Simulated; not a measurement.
Consider CdIn$_{2}$Te$_{4}$ (space group I-4, No. 82; a = 6.234 Å, c = 12.420 Å). Axes: x, y, z lie along a, b, c of the conventional cell.

Calculations: PBEsol (plane waves to 420 eV, PAW, no spin-orbit coupling).

The change: every lattice vector is stretched by 3.00 %, atoms relaxed at fixed cell.

Task: Predict the stress tensor and what it implies for the stiffness.

Result: Stress of the strained cell less that of the base (GPa, compression positive):
```
  -1.72    0.00    0.00
   0.00   -1.72    0.00
   0.00    0.00   -1.85
```

Then B = −ΔP/(ΔV/V₀) with ΔV/V₀ = 0.0927 gives secant stiffness values (nonlinear terms included at this strain): B (at held cell shape, above the free-shape value) ≈ 19 GPa.

As a check, the harmonic strain energy −½ V₀ Δσ:ε is 17 meV/atom; the computed energy rise is 19 meV/atom.

No phonon test of stability was made.

The program is a first-principles code.
